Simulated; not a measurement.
This input is the reference run, an 18-atom supercell of NbSi2 (space group P6_222, No. 180) at its relaxed geometry, computed with PBEsol, without spin-orbit coupling, earlier PAW set:

Input:
```yaml
crystal:
  lattice:
    - [7.1513293619, -4.1288219321, 0]
    - [2.3837764539, 4.1288219321, 0]
    - [0, 0, 6.5758392929]
  atoms:
    - { symbol: Nb, position: [0.25, 0.25, 0] }
    - { symbol: Nb, position: [0.75, 0.75, 0] }
    - { symbol: Nb, position: [0, 0.5, 0.3333333333] }
    - { symbol: Nb, position: [0.5, 0, 0.3333333333] }
    - { symbol: Nb, position: [0.75, 0.25, 0.6666666667] }
    - { symbol: Nb, position: [0.25, 0.75, 0.6666666667] }
    - { symbol: Si, position: [0.9201700095, 0.2394899716, 0] }
    - { symbol: Si, position: [0.4201700094, 0.7394899716, 0] }
    - { symbol: Si, position: [0.3403400189, 0.5, 0.3333333333] }
    - { symbol: Si, position: [0.8403400189, 1, 0.3333333333] }
    - { symbol: Si, position: [0.9201700094, 0.7605100284, 0.6666666667] }
    - { symbol: Si, position: [0.4201700094, 0.2605100284, 0.6666666667] }
    - { symbol: Si, position: [0.0798299906, 0.7605100283, 0] }
    - { symbol: Si, position: [0.5798299905, 0.2605100283, 0] }
    - { symbol: Si, position: [0.6596599811, 0.5, 0.3333333333] }
    - { symbol: Si, position: [0.1596599811, 0, 0.3333333333] }
    - { symbol: Si, position: [0.0798299906, 0.2394899717, 0.6666666667] }
    - { symbol: Si, position: [0.5798299906, 0.7394899717, 0.6666666667] }
basis: { ecutwfc: 420, ecutrho_ratio: 4, xc_grid: 2, fft_grid_basis: typed }
kpoints: { mp_grid: { grid: [4, 7, 5] } }
hamiltonian:
  xc: pbesol
  dispersion: none
  pseudopotentials: { paw: { folder: ./paw }, kind: paw }
scf: { occupations: { method: fermi_dirac, width: 0.05 }, convergence: { dr2_threshold: 0.0000000018 } }
output: { forces: true, stress: true }
checkpoint: { write: state.ck, write_every: 1000 }
```

Q: Write the input for this change: one Si atom is replaced by Pb, atoms relaxed at fixed cell.

A: 
Input:
```yaml
crystal:
  lattice:
    - [7.1513293619, -4.1288219321, 0]
    - [2.3837764539, 4.1288219321, 0]
    - [0, 0, 6.5758392929]
  atoms:
    - { symbol: Nb, position: [0.25, 0.25, 0] }
    - { symbol: Nb, position: [0.75, 0.75, 0] }
    - { symbol: Nb, position: [0, 0.5, 0.3333333333] }
    - { symbol: Nb, position: [0.5, 0, 0.3333333333] }
    - { symbol: Nb, position: [0.75, 0.25, 0.6666666667] }
    - { symbol: Nb, position: [0.25, 0.75, 0.6666666667] }
    - { symbol: Pb, position: [0.9201700095, 0.2394899716, 0] }
    - { symbol: Si, position: [0.4201700094, 0.7394899716, 0] }
    - { symbol: Si, position: [0.3403400189, 0.5, 0.3333333333] }
    - { symbol: Si, position: [0.8403400189, 1, 0.3333333333] }
    - { symbol: Si, position: [0.9201700094, 0.7605100284, 0.6666666667] }
    - { symbol: Si, position: [0.4201700094, 0.2605100284, 0.6666666667] }
    - { symbol: Si, position: [0.0798299906, 0.7605100283, 0] }
    - { symbol: Si, position: [0.5798299905, 0.2605100283, 0] }
    - { symbol: Si, position: [0.6596599811, 0.5, 0.3333333333] }
    - { symbol: Si, position: [0.1596599811, 0, 0.3333333333] }
    - { symbol: Si, position: [0.0798299906, 0.2394899717, 0.6666666667] }
    - { symbol: Si, position: [0.5798299906, 0.7394899717, 0.6666666667] }
basis: { ecutwfc: 420, ecutrho_ratio: 4, xc_grid: 2, fft_grid_basis: typed }
kpoints: { mp_grid: { grid: [4, 7, 5] } }
hamiltonian:
  xc: pbesol
  dispersion: none
  pseudopotentials: { paw: { folder: ./paw }, kind: paw }
scf: { occupations: { method: fermi_dirac, width: 0.05 }, convergence: { dr2_threshold: 0.0000000018 } }
relax: { f_tol: 0.02, max_steps: 45 }
output: { forces: true, stress: true }
checkpoint: { write: state.ck, write_every: 1000 }
```
This is the input that was run; other choices of cell and start would serve too.

The cell is small, so the values are those of an ordered compound at a high defect concentration; dilute-limit values will differ. The final runs are not spin-polarised. The defect cell is not spin-polarised.
